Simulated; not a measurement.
Model: wurtzite AlN(10-10), 3x2 cell, 3 double layers, lowest double layer fixed; cell 9.3 x 10.0 Å; about 6 Å thick over the host's atoms, 24 atoms held. Method: PBE-D3(BJ) (plane waves to 420 eV, PAW). Sampling: 1x1x1 k points. The slab states were run without spin polarisation. Slab thickness, cell and mesh are as stated and are not converged limits. Barriers come from a climbing-image nudged elastic band between relaxed ends, or a saddle search from its top (force threshold 0.05 eV/Å), without zero-point or thermal terms. The saddle order is not shown. The ends were relaxed from one prepared geometry each.

Structure at the top of the path for: C2H4 binds by two atoms to two surface sites (to an N site 1.8 Å from the first).

```yaml
crystal:
  lattice:
    - [9.32820, 0.00000, 0.00000]
    - [0.00000, 9.95720, 0.00000]
    - [0.00000, 0.00000, 23.00000]
  atoms:
    - { symbol: N, position: [0.00063, 0.18733, 0.31407] }
    - { symbol: Al, position: [0.00059, 0.01122, 0.30353] }
    - { symbol: Al, position: [0.16712, 0.24618, 0.28026] }
    - { symbol: N, position: [0.16815, 0.43637, 0.27655] }
    - { symbol: Al, position: [0.16695, 0.99802, 0.19554] }
    - { symbol: N, position: [0.16705, 0.18818, 0.19824] }
    - { symbol: Al, position: [0.00051, 0.24830, 0.16194] }
    - { symbol: N, position: [0.00106, 0.43862, 0.15955] }
    - { symbol: Al, position: [0.00051, 0.99485, 0.07726] }
    - { symbol: N, position: [0.00051, 0.18549, 0.08132] }
    - { symbol: Al, position: [0.16718, 0.26063, 0.05379] }
    - { symbol: N, position: [0.16718, 0.43680, 0.04348] }
    - { symbol: N, position: [0.00126, 0.68646, 0.31472] }
    - { symbol: Al, position: [0.00126, 0.51004, 0.30322] }
    - { symbol: Al, position: [0.16642, 0.74444, 0.27950] }
    - { symbol: N, position: [0.16675, 0.93527, 0.27638] }
    - { symbol: Al, position: [0.16863, 0.49725, 0.19661] }
    - { symbol: N, position: [0.16728, 0.68803, 0.19832] }
    - { symbol: Al, position: [0.00037, 0.74738, 0.16197] }
    - { symbol: N, position: [0.00036, 0.93784, 0.15938] }
    - { symbol: Al, position: [0.00051, 0.49485, 0.07726] }
    - { symbol: N, position: [0.00051, 0.68549, 0.08132] }
    - { symbol: Al, position: [0.16718, 0.76063, 0.05379] }
    - { symbol: N, position: [0.16718, 0.93680, 0.04348] }
    - { symbol: N, position: [0.33385, 0.18659, 0.31336] }
    - { symbol: Al, position: [0.33385, 0.01096, 0.30264] }
    - { symbol: Al, position: [0.50057, 0.24619, 0.28025] }
    - { symbol: N, position: [0.49953, 0.43638, 0.27654] }
    - { symbol: Al, position: [0.50074, 0.99803, 0.19554] }
    - { symbol: N, position: [0.50064, 0.18818, 0.19824] }
    - { symbol: Al, position: [0.33384, 0.24807, 0.16189] }
    - { symbol: N, position: [0.33384, 0.43807, 0.15911] }
    - { symbol: Al, position: [0.33385, 0.99485, 0.07726] }
    - { symbol: N, position: [0.33384, 0.18549, 0.08132] }
    - { symbol: Al, position: [0.50051, 0.26063, 0.05379] }
    - { symbol: N, position: [0.50051, 0.43680, 0.04348] }
    - { symbol: N, position: [0.33386, 0.68638, 0.31247] }
    - { symbol: Al, position: [0.33383, 0.50238, 0.31210] }
    - { symbol: Al, position: [0.50127, 0.74444, 0.27948] }
    - { symbol: N, position: [0.50094, 0.93528, 0.27637] }
    - { symbol: Al, position: [0.49906, 0.49725, 0.19661] }
    - { symbol: N, position: [0.50042, 0.68803, 0.19831] }
    - { symbol: Al, position: [0.33384, 0.74762, 0.16187] }
    - { symbol: N, position: [0.33384, 0.93807, 0.15942] }
    - { symbol: Al, position: [0.33385, 0.49485, 0.07726] }
    - { symbol: N, position: [0.33384, 0.68549, 0.08132] }
    - { symbol: Al, position: [0.50051, 0.76063, 0.05379] }
    - { symbol: N, position: [0.50051, 0.93680, 0.04348] }
    - { symbol: N, position: [0.66705, 0.18734, 0.31407] }
    - { symbol: Al, position: [0.66710, 0.01123, 0.30353] }
    - { symbol: Al, position: [0.83385, 0.24540, 0.28051] }
    - { symbol: N, position: [0.83385, 0.43592, 0.27647] }
    - { symbol: Al, position: [0.83385, 0.99773, 0.19575] }
    - { symbol: N, position: [0.83385, 0.18816, 0.19842] }
    - { symbol: Al, position: [0.66719, 0.24830, 0.16194] }
    - { symbol: N, position: [0.66663, 0.43862, 0.15955] }
    - { symbol: Al, position: [0.66718, 0.99485, 0.07726] }
    - { symbol: N, position: [0.66718, 0.18549, 0.08132] }
    - { symbol: Al, position: [0.83384, 0.26063, 0.05379] }
    - { symbol: N, position: [0.83384, 0.43680, 0.04348] }
    - { symbol: N, position: [0.66642, 0.68645, 0.31472] }
    - { symbol: Al, position: [0.66643, 0.51003, 0.30321] }
    - { symbol: Al, position: [0.83384, 0.74468, 0.28117] }
    - { symbol: N, position: [0.83384, 0.93536, 0.27679] }
    - { symbol: Al, position: [0.83385, 0.49768, 0.19564] }
    - { symbol: N, position: [0.83384, 0.68818, 0.19886] }
    - { symbol: Al, position: [0.66733, 0.74738, 0.16196] }
    - { symbol: N, position: [0.66734, 0.93785, 0.15938] }
    - { symbol: Al, position: [0.66718, 0.49485, 0.07726] }
    - { symbol: N, position: [0.66718, 0.68549, 0.08132] }
    - { symbol: Al, position: [0.83384, 0.76063, 0.05379] }
    - { symbol: N, position: [0.83384, 0.93680, 0.04348] }
    - { symbol: C, position: [0.33399, 0.47082, 0.40424] }
    - { symbol: C, position: [0.33446, 0.61081, 0.40568] }
    - { symbol: H, position: [0.43270, 0.41453, 0.41164] }
    - { symbol: H, position: [0.23497, 0.41515, 0.41183] }
    - { symbol: H, position: [0.43367, 0.66655, 0.41170] }
    - { symbol: H, position: [0.23571, 0.66713, 0.41190] }
```

```yaml
forward_barrier: 0.16 eV
backward_barrier: 1.00 eV
path_length: 4.83 Å
band_iterations: 8
movable_images: 7
Barrier without the D3 term at these geometries: 0.16 eV
Highest plain CHGNet energy over the start along the first path, which was laid between the DFT ends: 0.00 eV
cost_of_this_run: very roughly 17 core-minutes
```
